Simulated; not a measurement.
Adsorption energy and surface dipole of H on the 1x1 (0001) surface of WC-type MoN (cut with top plane Mo), one in a 2x2 cell, started at the site 'bridge Mo-Mo (span 2.9 Å)', worked from the runs' numbers; total energies count from the potentials' own zero.

Host crystal: WC-type MoN, a metal or without a clear band gap (PBE).

Level of theory: PBE (plane waves to 420 eV, PAW).

Set-up: 29 atoms, 8.4 Å thick at the start under the adsorbate (thin: gaps and levels are the slab's own); mesh 6x6x1; 0.1 eV smearing; dipole correction on; 12 atoms held, the rest relaxed; symmetry of the start imposed; no spin, no spin-orbit, no U, no dispersion correction. At the end it is bonded to 3 Mo. In PBE it is, or lies within 0.03 eV of, the lowest of the starts that converged.

```json
[
 {"quantity": "slab with the adsorbate", "value": "-83918.477 eV"},
 {"quantity": "clean slab, same cell and mesh", "value": "-83901.483 eV"},
 {"quantity": "reference, ½ H2(g)", "value": "-15.872 eV"},
 {"quantity": "area of the cell", "value": "28.56 Å²"},
 {"quantity": "change of the step from the bottom to the top vacuum level", "value": "0.025 eV"}
]
```

Task: What is the adsorption energy against this reference?

Result: E(slab + adsorbate) − E(slab) − E(reference) = -1.12 eV, so in this state the adsorbate is more stable than in the reference, at a coverage of 3.50 a nm².
